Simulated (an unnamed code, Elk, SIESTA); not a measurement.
# One structure in several programs: SrCl2 (P1, 3 atoms in the cell)

Self-consistent single point.

```
CELL_PARAMETERS angstrom
      0.00000     3.49000     3.49000
      3.49000     0.00000     3.49000
      3.49000     3.49000     0.00000
ATOMIC_POSITIONS crystal
  Sr 0.99730 0.99108 0.00238
  Cl 0.24109 0.25738 0.24815
  Cl 0.76162 0.75154 0.74947
```

Shared settings, as the unnamed code writes them: kpoints.mp_grid.grid = 4 4 4; magnetization.spin_orbit = true; scf.occupations.method = fermi_dirac; scf.occupations.width = 0.0037 Ry. Potentials and cutoffs stand in the table.

| code | model | pressure (GPa) | largest force (eV/Å) | gap on the mesh (eV) | cutoff |
|---|---|---|---|---|---|
| SIESTA | GGA PBE with spin-orbit coupling, numerical atomic orbitals DZP, PseudoDojo PBE fully relativistic norm-conserving potentials (rewritten from UPF to PSML) | – | 0.376 | 5.161 | grid 400 Ry |
| unnamed code | PBE with spin-orbit coupling, default PAW files | 1.04 | 0.262 | 5.321 | default |
| Elk | PBE, spin-orbit coupling in second variation, all-electron FP-LAPW, Elk's shipped species files, APW+lo basis with extra local orbitals | – | – | 5.285 | rgkmax 7.5 |

Size of the force on each atom (eV/Å): Sizes of forces hide their directions.

```json
[
 {"code": "SIESTA", "Sr1": "0.376", "Cl2": "0.242", "Cl3": "0.366"},
 {"code": "unnamed code", "Sr1": "0.210", "Cl2": "0.185", "Cl3": "0.262"}
]
```

A dash marks a value that a program does not give, or that is left out as unsure.

Gaps are read on the mesh.

The spread over the programs that give each value: largest force within 0.114 eV/Å; gap on the mesh within 0.160 eV.

SIESTA uses small atom-centred bases, whose incompleteness enters pressures, forces and empty levels differently from a plane-wave cutoff. Elk treats all electrons, but the usual bases taken here (sphere radii, linearisation, local orbitals, empty states) were not tested for convergence, so the values are no reference for the others.

The starting cell has typed, rounded lattice constants, without a prior relaxation at this level. Its atoms were displaced at random from the sites of space group no. 225.

Keys are those of the unnamed code.
